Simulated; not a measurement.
We consider spinel HgCr₂O₄, described by r²SCAN+rVV10 (plane waves, PAW).

Numerical settings: plane-wave cutoff 560 eV, 8×8×8 k mesh, Fermi–Dirac smearing 0.01 eV, spin-polarised with parallel moments, scalar-relativistic PAW data made under PBE.

Response to compression and expansion:

| V (Å³/atom) | P (GPa) | direct gap at Γ (eV) | smallest gap on the k mesh (eV) |
|---|---|---|---|
| 11.138 | 8.35 | 1.195 | 0.778 |
| 11.370 | 3.93 | 1.176 | 0.761 |
| 11.602 | -0.01 | 1.154 | 0.741 |
| 11.834 | -3.55 | 1.132 | 0.721 |
| 12.066 | -6.71 | 1.108 | 0.699 |

The fundamental gap (0.74 eV at the equilibrium volume, with added k points) lies elsewhere than Γ–Γ.

Note: the magnetic order was assumed, not searched for or taken from measurement; without U or exact exchange, gaps and moments of open d shells tend to come out too small.

Spin–orbit coupling is not included.
